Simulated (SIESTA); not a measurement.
Input and output of a relaxation of cell and atoms for CaF2 (Fm-3m, 3 atoms in the cell) (SIESTA).

Method: GGA PBE, numerical atomic orbitals DZP, PseudoDojo PBE standard norm-conserving potentials (rewritten from UPF to PSML) run with SIESTA.

```yaml
crystal:
  lattice:
    - [0.00000, 2.69045, 2.69045]
    - [2.69045, 0.00000, 2.69045]
    - [2.69045, 2.69045, 0.00000]
  atoms:
    - { symbol: Ca, position: [0.00000, 0.00000, 0.00000] }
    - { symbol: F, position: [0.75000, 0.75000, 0.75000] }
    - { symbol: F, position: [0.25000, 0.25000, 0.25000] }
```

Reference input (self-consistent single point, DFT, GGA PBE, numerical atomic orbitals DZP, PseudoDojo PBE standard norm-conserving potentials (rewritten from UPF to PSML)): XC.functional = GGA; XC.authors = PBE; potentials = PseudoDojo PBE standard; PAO.BasisSize = DZP; PAO.EnergyShift = 0.005 Ry; MeshCutoff = 300 Ry; kgrid.MonkhorstPack = 11 11 11; OccupationFunction = FD; ElectronicTemperature = 10 K; MaxSCFIterations = 150; SCF.Mixer.Method = Pulay; SCF.Mixer.Weight = 0.1. This run's input differs from it in these lines:

```diff
@@ -42,2 +42,7 @@
 Diag.ParallelOverK           true
+MD.TypeOfRun                 Broyden
+MD.Steps                     40
+MD.MaxForceTol               0.02 eV/Ang
+MD.VariableCell              true
+MD.MaxStressTol              0.05 GPa
 WriteForces                  true
```

Output (repeated stretches shortened):

```
        iscf     Eharris(eV)        E_KS(eV)     FreeEng(eV)     dDmax    Ef(eV) dHmax(eV)
   scf:    1    -2393.950454    -2399.023750    -2399.023750  1.166533 -7.767684  6.231002
   scf:    2    -2400.024608    -2399.543316    -2399.543316  0.084902 -7.984566  4.816127
   scf:    3    -2400.555106    -2400.306442    -2400.306442  0.338319 -3.325796  0.417770
   scf:    4    -2400.034048    -2400.215461    -2400.215461  0.203706 -3.565399  1.695945
   scf:    5    -2400.349455    -2400.289395    -2400.289395  0.062880 -3.615502  0.882434
   scf:    6    -2400.330849    -2400.315211    -2400.315211  0.050789 -3.622058  0.173378
   scf:    7    -2400.316702    -2400.316276    -2400.316276  0.013336 -3.600656  0.002939
   scf:    8    -2400.316272    -2400.316274    -2400.316274  0.000417 -3.601180  0.008175
   scf:    9    -2400.316278    -2400.316277    -2400.316277  0.000645 -3.603005  0.000010
   scf:   10    -2400.316277    -2400.316277    -2400.316277  0.000004 -3.602999  0.000051
SCF Convergence by DM+H criterion
max |DM_out - DM_in|         :     0.0000037081
max |H_out - H_in|      (eV) :     0.0000507236
SCF cycle converged after 10 iterations

Using DM_out to compute the final energy and forces

siesta: E_KS(eV) =            -2400.3163

siesta: E_KS - E_eggbox =     -2400.3163

siesta: Atomic forces (eV/Ang):
     1    0.000000   -0.000000   -0.000000
     2   -0.000052   -0.000052   -0.000052
     3    0.000052    0.000052    0.000052
   Tot    0.000000    0.000000   -0.000000
   Max    0.000052
   Res    0.000042    sqrt( Sum f_i^2 / 3N )
   Max    0.000052    constrained

Stress tensor Voigt[x,y,z,yz,xz,xy] (kbar):     -115.86     -115.86     -115.86       -0.07       -0.07       -0.07
(Free)E + p*V (eV/cell)    -2397.4996
Target enthalpy (eV/cell)    -2400.3163

   [... lines left out ...]
siesta: Pressure (static):        115.86266434  kBar
siesta: Pressure (total):        115.86266434  kBar
No target stress found, assuming hydrostatic MD.TargetPressure.
Target stress (kBar)
outcell: Cell volume (Ang**3)        :     43.6617
        iscf     Eharris(eV)        E_KS(eV)     FreeEng(eV)     dDmax    Ef(eV) dHmax(eV)
siesta: Pressure (static):          0.05421594  kBar
siesta: Pressure (total):          0.05421594  kBar
outcell: Cell volume (Ang**3)        :     43.6617
siesta: FreeEng =     -2400.471984
   [... lines left out ...]
siesta:    -0.000034   -0.000037   -0.000037
siesta:    -0.000037   -0.000034   -0.000037
siesta:    -0.000037   -0.000037   -0.000034

siesta: Cell volume =         43.661732 Ang**3

siesta: Pressure (static):
siesta:                Solid            Molecule  Units
siesta:           0.00000037          0.00000029  Ry/Bohr**3
siesta:           0.00003384          0.00002700  eV/Ang**3
siesta:           0.05421594          0.04325363  kBar
```

The run converged. 

Summary of the result:
```
Property                                                                           Result
------------------------------------------------  ---------------------------------------
Free energy E − TS                                                          -2400.4720 eV
Top of the valence band (on the code's own zero)                                 -9.47 eV
Gap on the k-point mesh                                                           6.45 eV
Pressure                                                                         0.01 GPa
Final cell                                        a = b = c = 3.953 Å, α = β = γ = 60.00°
Final volume per atom                                                            14.55 Å³
Relaxation steps                                                                        4
```

The starting cell comes from a database of computed structures (which also holds hypothetical and non-ambient phases and stackings), without a prior relaxation at this level. Its lattice was rescaled by a random factor within 2.5 % of one. Values carry the incompleteness of an atom-centred basis. The basis has no d functions on Ca, and the relaxed cell comes out larger than converged PBE gives. The gap shrinks as the cell expands, so the value here is also below that of converged PBE.

Cost on one core of a shared machine: roughly 50 s.
